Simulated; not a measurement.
Step 2 of the relaxation of Be interstitial in zinc-blende BAs, charge +2: positions (Å) and forces (eV/Å). These are PBE, PAW (plane waves to 420 eV) values and carry that method's errors. 2×2×2 shifted k-points, no spin polarisation. The relaxation began from host sites, with small random moves. Other starts of this defect can end lower.

```
65
Lattice="9.6190 0.0000 0.0000 0.0000 0.0000 -9.6190 0.0000 9.6190 0.0000" Properties=species:S:1:pos:R:3:forces:R:3 pbc="T T T"
B      0.0240     0.0225     0.0045   -0.3733   -0.1828   -0.0149
B     -0.0115     2.3935    -2.3763    0.3407    0.3241   -0.4002
B      2.3788     2.4037     0.0069    0.4178    0.0218    0.0642
B      2.3960     0.0046    -2.3966    0.3220   -0.2700   -0.1580
As     1.2153     3.6894    -1.1906   -0.2808   -0.4590   -0.1044
As     1.2136     1.1780    -3.6695   -0.5200    0.1246    0.1283
As     3.6823     1.1937    -1.1956   -0.1632    0.1982   -0.0373
As     3.6257     3.6260    -3.6151   -0.2838   -0.2012    0.0341
B     -0.0011     4.8342     0.0143   -0.2802    0.0933   -0.0359
B     -0.0431     7.2079    -2.4465    0.2938    0.1778   -0.0142
B      2.4447     7.1875     0.0314   -0.1465    0.1843   -0.2931
B      2.4185     4.8152    -2.4148    0.1065    0.2076   -0.1875
As     1.1956     8.3517    -1.2007    0.1478   -0.1741   -0.0214
As     1.1934     6.0111    -3.6283    0.1294   -0.0030    0.0987
As     3.6230     6.0012    -1.2016   -0.0644    0.0859   -0.0112
As     3.6121     8.4162    -3.6254   -0.0497   -0.1485    0.1770
B     -0.0337    -0.0473    -4.8284    0.1478    0.4164   -0.0320
B     -0.0189     2.4440    -7.1922   -0.0876   -0.3231   -0.0820
B      2.4030     2.4134    -4.7990    0.3772    0.1065   -0.2295
B      2.4410    -0.0316    -7.1916   -0.0935    0.0461   -0.1326
As     1.2044     3.5983    -6.0114    0.0715    0.2823    0.0726
As     1.2031     1.1950    -8.3310    0.0616    0.1790   -0.1036
As     3.6122     1.2030    -6.0104    0.0327    0.0544    0.0905
As     3.6180     3.6135    -8.4124   -0.0141   -0.0773    0.0227
B      0.0023     4.8016    -4.8257    0.0019    0.0356    0.0893
B      0.0003     7.2091    -7.2152    0.0842    0.0492   -0.0814
B      2.4057     7.2114    -4.8221   -0.0539    0.0230    0.0649
B      2.4023     4.8031    -7.2181    0.0015    0.0512   -0.0084
As     1.2002     8.4090    -6.0159    0.0397   -0.1934   -0.0140
As     1.2066     6.0199    -8.4254    0.0272   -0.1425    0.4133
As     3.6140     6.0103    -6.0216   -0.0292   -0.0075    0.0471
As     3.6392     8.3887    -8.4059   -0.2034    0.2100    0.0798
B      4.8254    -0.0318     0.0194    0.1529    0.1959    0.0694
B      4.8308     2.4215    -2.4321   -0.1183    0.1344    0.2006
B      7.2149     2.4344     0.0311   -0.1507    0.1683   -0.1441
B      7.1831    -0.0013    -2.4360    0.2039   -0.0076    0.1585
As     6.0179     3.6269    -1.2097    0.1464   -0.1090    0.0792
As     6.0047     1.2131    -3.6158    0.0180   -0.0715   -0.2170
As     8.3514     1.2373    -1.2073   -0.0415   -0.5356    0.1755
As     8.4193     3.6123    -3.6163   -0.0202    0.0024    0.0494
B      4.8240     4.8103     0.0022   -0.1035   -0.0136   -0.0851
B      4.8011     7.2093    -2.4060    0.0850    0.1177   -0.0337
B      7.2220     7.2249    -0.0133    0.0292    0.0234    0.0050
B      7.2291     4.8254    -2.4105   -0.0723   -0.0730    0.0157
As     6.0123     8.4143    -1.2142   -0.0233   -0.0560    0.0459
As     6.0119     6.0185    -3.6114   -0.0215   -0.0292   -0.0651
As     8.4240     6.0385    -1.2201   -0.1884   -0.3817    0.2470
As     8.3768     8.4148    -3.6363    0.1627   -0.0585    0.2312
B      4.8086     0.0016    -4.8177    0.0517    0.0798    0.0502
B      4.8145     2.4065    -7.2057   -0.0581    0.0271   -0.0630
B      7.2097     2.4122    -4.8084    0.0469   -0.0610   -0.0193
B      7.2157     0.0046    -7.2225    0.0347    0.0196    0.0116
As     6.0105     3.6208    -6.0087   -0.0193    0.0014   -0.0049
As     6.0233     1.2195    -8.4087   -0.1760   -0.2526   -0.0214
As     8.4032     1.2042    -6.0156    0.0614    0.0486    0.0922
As     8.4079     3.6369    -8.3972    0.1658   -0.0550   -0.1785
B      4.8104     4.8261    -4.8127    0.0642   -0.0667   -0.0367
B      4.8327     7.2011    -7.2076   -0.0823    0.0267   -0.0635
B      7.1985     7.2087    -4.8293    0.0228    0.0037    0.0567
B      7.2025     4.8244    -7.2111    0.0579   -0.0134    0.0191
As     6.0142     8.4176    -6.0205   -0.0185   -0.0180   -0.0017
As     6.0231     6.0189    -8.4238    0.0137   -0.0223    0.0541
As     8.4112     6.0106    -6.0163   -0.0098    0.0133    0.0029
As     8.4221     8.4138    -8.4130   -0.0900    0.0865   -0.0822
Be     1.2334     1.1702    -1.2041   -0.0831    0.1866    0.0312
```

The cell's energy here lies 0.13 eV above the relaxed end, reached after 4 steps.
